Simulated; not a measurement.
Electronic density of states of amorphous B$_{60}$O$_{90}$, density 1.71 g/cm³, on a 2×2×2 Γ-centred mesh with a Gaussian width of 0.1 eV; energies count from the Fermi level, whose place inside the gap is arbitrary. Cell and mesh are small, so fine structure isn't converged. All values below come from PBE-D3(BJ), scalar-relativistic without spin-orbit coupling (plane waves to 420 eV, PAW). Sampling: a 2×2×2 Γ-centred mesh; Fermi-Dirac width 0.02 eV; no spin polarisation. At PBE the levels at both edges of the gap are localised (band-tail or defect states), and the nearest spread-out levels lie 6.2 eV apart at the zone centre.

Preparation: random packing, a CHGNet melt and quench, and a DFT relaxation. O atoms were pushed apart under 1.9 Å during the dynamics, to hinder bonds among them. The hot cell started wider than the set density and was brought back towards it in steps. It is the lowest in DFT energy of 4 quenches. It is a model cell: composition and starting density were chosen by hand, and all elements were melted together. The geometry includes D3(BJ) dispersion. Its density started from a set value of 1.83 and ended at 1.71 g/cm³. The quench (nominally 170 K/ps over its main leg) was far faster than any real one, so the model tends to hold more defects than a real film. One small periodic cell is one sample of the glass; other quenches scatter about these values. Volume and shape were free in the relaxation.

(E - EF (eV), states/(eV atom)): (-12.00, 0.22); (-11.90, 0.21); (-11.80, 0.20); (-11.70, 0.24); (-11.60, 0.26); (-11.50, 0.24); (-11.40, 0.25); (-11.30, 0.23); (-11.20, 0.24); (-11.10, 0.30); (-11.00, 0.33); (-10.90, 0.29); (-10.80, 0.27); (-10.70, 0.24); (-10.60, 0.23); (-10.50, 0.24); (-10.40, 0.25); (-10.30, 0.26); (-10.20, 0.29); (-10.10, 0.33); (-10.00, 0.35); (-9.90, 0.39); (-9.80, 0.43); (-9.70, 0.43); (-9.60, 0.39); (-9.50, 0.40); (-9.40, 0.45); (-9.30, 0.46); (-9.20, 0.35); (-9.10, 0.23); (-9.00, 0.21); (-8.90, 0.24); (-8.80, 0.24); (-8.70, 0.29); (-8.60, 0.25); (-8.50, 0.19); (-8.40, 0.20); (-8.30, 0.21); (-8.20, 0.23); (-8.10, 0.17); (-8.00, 0.14); (-7.90, 0.17); (-7.80, 0.17); (-7.70, 0.18); (-7.60, 0.24); (-7.50, 0.27); (-7.40, 0.28); (-7.30, 0.33); (-7.20, 0.38); (-7.10, 0.36); (-7.00, 0.36); (-6.90, 0.37); (-6.80, 0.35); (-6.70, 0.31); (-6.60, 0.30); (-6.50, 0.32); (-6.40, 0.36); (-6.30, 0.37); (-6.20, 0.37); (-6.10, 0.38); (-6.00, 0.38); (-5.90, 0.40); (-5.80, 0.43); (-5.70, 0.47); (-5.60, 0.47); (-5.50, 0.44); (-5.40, 0.45); (-5.30, 0.48); (-5.20, 0.47); (-5.10, 0.48); (-5.00, 0.55); (-4.90, 0.57); (-4.80, 0.54); (-4.70, 0.55); (-4.60, 0.60); (-4.50, 0.62); (-4.40, 0.70); (-4.30, 0.83); (-4.20, 0.93); (-4.10, 0.96); (-4.00, 0.97); (-3.90, 0.92); (-3.80, 0.82); (-3.70, 0.76); (-3.60, 0.69); (-3.50, 0.63); (-3.40, 0.53); (-3.30, 0.44); (-3.20, 0.35); (-3.10, 0.26); (-3.00, 0.17); (-2.90, 0.10); (-2.80, 0.06); (-2.70, 0.07); (-2.60, 0.04); (-2.50, 0.11); (-2.40, 0.11); (-2.30, 0.02); (-2.20, 0.00); (-2.10, 0.00); (-2.00, 0.00); (-1.90, 0.00); (-1.80, 0.00); (-1.70, 0.00); (-1.60, 0.00); (-1.50, 0.00); (-1.40, 0.00); (-1.30, 0.00); (-1.20, 0.00); (-1.10, 0.00); (-1.00, 0.00); (-0.90, 0.00); (-0.80, 0.00); (-0.70, 0.00); (-0.60, 0.00); (-0.50, 0.00); (-0.40, 0.00); (-0.30, 0.00); (-0.20, 0.00); (-0.10, 0.00); (0.00, 0.00); (0.10, 0.00); (0.20, 0.00); (0.30, 0.00); (0.40, 0.00); (0.50, 0.00); (0.60, 0.00); (0.70, 0.00); (0.80, 0.00); (0.90, 0.00); (1.00, 0.00); (1.10, 0.00); (1.20, 0.00); (1.30, 0.00); (1.40, 0.00); (1.50, 0.00); (1.60, 0.00); (1.70, 0.00); (1.80, 0.00); (1.90, 0.00); (2.00, 0.00); (2.10, 0.00); (2.20, 0.00); (2.30, 0.02); (2.40, 0.06); (2.50, 0.04); (2.60, 0.01); (2.70, 0.01); (2.80, 0.06); (2.90, 0.13); (3.00, 0.17); (3.10, 0.23); (3.20, 0.22); (3.30, 0.25); (3.40, 0.28); (3.50, 0.26); (3.60, 0.26); (3.70, 0.26); (3.80, 0.29); (3.90, 0.32); (4.00, 0.30); (4.10, 0.32); (4.20, 0.35); (4.30, 0.34); (4.40, 0.31); (4.50, 0.29); (4.60, 0.31); (4.70, 0.33); (4.80, 0.32); (4.90, 0.34); (5.00, 0.34)

The gap between localised states on this mesh is 4.84 eV; the broadening fills part of it in the curve.
